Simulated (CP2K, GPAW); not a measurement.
A CP2K input for a self-consistent single point of NaYS₂ (R-3m, 4 atoms in the cell) (DFT LDA (Pade form), GPW, DZVP-MOLOPT-SR-GTH basis, GTH-PADE potentials (GTH_POTENTIALS)):

```
&GLOBAL
  PROJECT calc
  RUN_TYPE ENERGY_FORCE
  PRINT_LEVEL LOW
&END GLOBAL
&FORCE_EVAL
  METHOD Quickstep
  STRESS_TENSOR ANALYTICAL
  &DFT
    BASIS_SET_FILE_NAME BASIS_MOLOPT
    POTENTIAL_FILE_NAME GTH_POTENTIALS
    &QS
      METHOD GPW
      EPS_DEFAULT 1E-10
    &END QS
    &MGRID
      CUTOFF 950
      REL_CUTOFF 40
      NGRIDS 5
    &END MGRID
    &SCF
      SCF_GUESS ATOMIC
      EPS_SCF 1E-7
      MAX_SCF 100
      ADDED_MOS 6
      &DIAGONALIZATION
        ALGORITHM STANDARD
      &END DIAGONALIZATION
      &MIXING
        METHOD BROYDEN_MIXING
        ALPHA 0.3
        NBUFFER 8
        BETA 1
      &END MIXING
    &END SCF
    &KPOINTS
      SCHEME MONKHORST-PACK 7 7 7
    &END KPOINTS
    &XC
      &XC_FUNCTIONAL PADE
      &END XC_FUNCTIONAL
    &END XC
    &PRINT
      &MO
        EIGENVALUES T
        OCCUPATION_NUMBERS T
        NDIGITS 8
        FILENAME mo
        &EACH
          QS_SCF 0
        &END EACH
        ADD_LAST NUMERIC
      &END MO
      &MULLIKEN OFF
      &END MULLIKEN
    &END PRINT
  &END DFT
  &SUBSYS
    &CELL
      A 6.84876300 0.00000000 0.00000000
      B 5.74061500 3.73509000 0.00000000
      C 5.74061500 1.70315900 3.32417700
      PERIODIC XYZ
    &END CELL
    &COORD
      SCALED
      Na       0.00000000     0.00000000     0.00000000
      Y        0.50000000     0.50000000     0.50000000
      S        0.24292000     0.24292000     0.24292000
      S        0.75708000     0.75708000     0.75708000
    &END COORD
    &KIND Na
      BASIS_SET DZVP-MOLOPT-SR-GTH
      POTENTIAL GTH-PADE-q9
    &END KIND
    &KIND Y
      BASIS_SET DZVP-MOLOPT-SR-GTH
      POTENTIAL GTH-PADE-q11
    &END KIND
    &KIND S
      BASIS_SET DZVP-MOLOPT-SR-GTH
      POTENTIAL GTH-PADE-q6
    &END KIND
  &END SUBSYS
  &PRINT
    &FORCES ON
    &END FORCES
    &STRESS_TENSOR ON
    &END STRESS_TENSOR
  &END PRINT
&END FORCE_EVAL
```

Translate this input to GPAW.

This is the input that was run; spellings and numerical settings could be chosen otherwise.

```python
from ase import Atoms
from ase.units import GPa
from gpaw import GPAW, PW, FermiDirac

atoms = Atoms(['Na', 'Y', 'S', 'S'],
              cell=[[1.948005, 1.124681, 6.468843],
                    [-1.948005, 1.124681, 6.468843],
                    [0.000000, -2.249363, 6.468843]],
              positions=[[0.000000, 0.000000, 0.000000],
                         [0.000000, -0.000000, 9.703264],
                         [0.000000, -0.000000, 4.714234],
                         [-0.000000, -0.000001, 14.692295]],
              pbc=True)

calc = GPAW(mode=PW(800),
            xc='LDA',
            kpts=(7, 7, 7),
            occupations=FermiDirac(0.0),
            nbands=-4,
            convergence={'density': 1e-05, 'bands': -2},
            symmetry={'symmorphic': False, 'tolerance': 0.0005},
            maxiter=100)

atoms.calc = calc

energy = atoms.get_potential_energy()
print('Energy (eV):', round(energy, 6))
forces = atoms.get_forces()
print('Forces (eV/Ang):')
print(forces.round(5))
stress = atoms.get_stress()
print('Stress (GPa, Voigt):', (stress / GPa).round(4))
```

Basis settings and potentials, where a program has them, do not carry over. This input uses DFT LDA (Perdew-Wang 92), plane waves, GPAW PAW datasets LDA (gpaw-data 1.0.1). LDA parametrisations can differ slightly between programs.

The starting cell comes from a database of computed structures (which also holds hypothetical and non-ambient phases and stackings), without a prior relaxation at this level. For this run, on top of that: lattice scaled by 0.98.
